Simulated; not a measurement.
A computed series for Ag2O: pressure series

The parent structure is Ag2O (space group Pn-3m, No. 224; a = 4.8124 Å).

Cell and atoms are relaxed at each pressure.

Level of theory: plane-wave PAW DFT at the PBE level (unnamed code 420 eV), no spin-orbit coupling.

```csv
pressure (GPa),volume per atom (Å³/atom)
-2,19.158
0,18.575
0.9,18.345
2.1,18.064
4.5,?
9,16.821
15,16.048
22.5,15.302
30,14.709
```

### Question
Fit the third-order Birch–Murnaghan form P(V) = (3B₀/2)[(V₀/V)^(7/3) − (V₀/V)^(5/3)]·[1 + (3/4)(B₀′ − 4)((V₀/V)^(2/3) − 1)] (squares taken in P) to the rows shown and predict the withheld row.

### Answer
Least squares on the printed values gives V₀ = 18.575 Å³/atom, B₀ = 70.3 GPa, B₀′ = 5.2; this predicts 17.572 Å³/atom, and the run gives 17.571 Å³/atom, in agreement.

A case with no gap was solved on a k-mesh chosen for an insulator, which is coarse for it. Load acts through the strain it causes; cell and atoms are relaxed under it. Whether these cells are dynamically stable was not tested. No other phases were tried under pressure. No Hubbard U is applied, and correlation can decide whether such a compound is a metal. The final runs are not spin-polarised.
